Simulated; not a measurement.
The reference is Ir in the fcc (Cu type) structure (space group Fm-3m, No. 225; relaxed with 0.1 eV smearing).

```yaml
crystal:
  lattice:
    - [0.00000, 1.93579, 1.93579]
    - [1.93579, 0.00000, 1.93579]
    - [1.93579, 1.93579, 0.00000]
  atoms:
    - { symbol: Ir, position: [0.00000, 0.00000, 0.00000] }
```

Cartesian axes are those of the cell as printed.

All numbers come from PBE, PAW, 420 eV (without spin-orbit coupling).

Strains are applied to the cell and any free atomic positions relax; under biaxial strain the out-of-plane vector relaxes too.

One change was made to it. Results:

The pressure (mean of the normal stresses, compression positive) goes from zero to -16.6 GPa; the energy rises by 82 meV/atom.

Which of these changes matches the shifts?
(A) uniaxial strain ε_xx = −2.89 %
(B) isotropic strain +3.37 %
(C) uniaxial strain ε_xx = −4.46 %
(D) biaxial strain −3.74 %, plane normal [001], relaxed out of plane
(E) uniaxial strain ε_xx = +5.96 %

E, uniaxial strain ε_xx = +5.96 %. For comparison, the energy relative to the base in the other runs: uniaxial strain ε_xx = −2.89 % gives +23 meV/atom; biaxial strain −3.74 %, plane normal [001], relaxed out of plane gives +90 meV/atom; isotropic strain +3.37 % gives +140 meV/atom; uniaxial strain ε_xx = −4.46 % gives +58 meV/atom.

Whether these cells are dynamically stable was not tested. The final runs are not spin-polarised.
